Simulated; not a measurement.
The parent structure is ZrSe2 in the CdI2 type structure (space group P-3m1, No. 164; a = 3.789 Å, c = 6.182 Å; layered, stacked along the Cartesian z axis).

Levels (PAW): r2SCAN+rVV10 (500 eV, no SOC); HSE06 (420 eV, scalar-relativistic without spin-orbit coupling).

The geometry is relaxed with r2SCAN+rVV10.

| Quantity | Result |
|---|---|
| r2SCAN+rVV10 lowest conduction level above the VBM at special points | L 0.59 eV; M 0.79 eV; A 1.31 eV; Γ 1.34 eV |

With HSE06 at the same geometry, the lowest conduction level above the VBM at special points changes from L 0.59 eV; M 0.79 eV; A 1.31 eV; Γ 1.34 eV to L 0.96 eV; M 1.15 eV; A 1.76 eV; Γ 1.79 eV.

Single points use the geometry relaxed with r2SCAN+rVV10. HSE06 was sampled on its mesh, a few special points and the semilocal edge points, so its gap is an upper bound. The levels and masses belong to the bands next to the band gap. No phonon test of stability was made.
